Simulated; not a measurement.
# Pd: energy against volume

Pd (fcc, Fm-3m, 14.949 Å³/atom at rest, cube axes along x, y and z) under an equal strain ε along all three axes. r2SCAN in a plane-wave DFT program (PAW, default set), 500 eV, 29×29×29 Γ-centred mesh, Fermi-Dirac smearing 0.10 eV, without spin polarisation; ions are relaxed within the symmetry of each cell.

Here V stands for volume and E for E less E0.

```
volume (Å³/atom)  E less E0 (meV/atom)  pressure (GPa)
----------------  --------------------  --------------
14.070                           31.82           13.13
14.286                           17.12            9.42
14.505                            7.11            6.00
14.726                            1.50            2.87
14.949                            0.00            0.00
15.174                            2.34           -2.63
15.402                            8.27           -5.03
15.631                           17.55           -7.22
15.864                           29.93           -9.21
16.335                               ?               ?
```

Taking the third-order Birch-Murnaghan form, a cubic in V^(-2/3) for E over the 9 complete rows: With u = V^(-2/3) - 0.165, the rows have u = 0.006582, 0.004848, 0.003134, 0.001447, -0.000212, -0.001845, -0.003459, -0.005041, -0.006611. Least squares gives E = -0.025 + 13.7·u + 710381·u² + 3428051·u³. Residuals (row less fit): 0.002, -0.008, 0.009, 0.007, -0.004, -0.006, -0.015, 0.031, -0.011; standard error 0.018 (degrees of freedom: 5). Its minimum lies at u = -0.000010, so V0 = (0.164990)^(-3/2) = 14.92. There d²E/du² = 1421000 and d³E/du³ = 2.057e7, so B0 = (4/9) × 14.92^(-7/3) × 1421000 × 0.160218 = 185 GPa (the last factor turns the table's units into GPa).

Problem. What does the fit predict for E at V = 16.335, and how far is the calculated value from it?

Solution. u = -0.009671, so E = -0.025 + 13.7 × (-0.009671) + 710381 × (-0.009671)² + 3428051 × (-0.009671)³ = 63.182 meV/atom. The calculation gives 63.18 meV/atom, which the fit meets to the printed digits. The row lies outside the fitted rows, so this is an extrapolation. From the scatter of the fitted rows alone, a prediction at this place has a standard error of 0.072 meV/atom, so the miss is 0.0 times that.

In a metal these values are sensitive to mesh and smearing; energies are taken to zero smearing, stresses follow the free energy. Other structures, which can take over under pressure, weren't tried, nor was a ferromagnetic state, which functionals of the SCAN family can favour in Pd, the more so when it is expanded. Rows are the converged runs of the series near zero and its far end; series whose fitted rows scatter by over a few per cent of the range, as at a crossing or softening among them, aren't shown in this form.
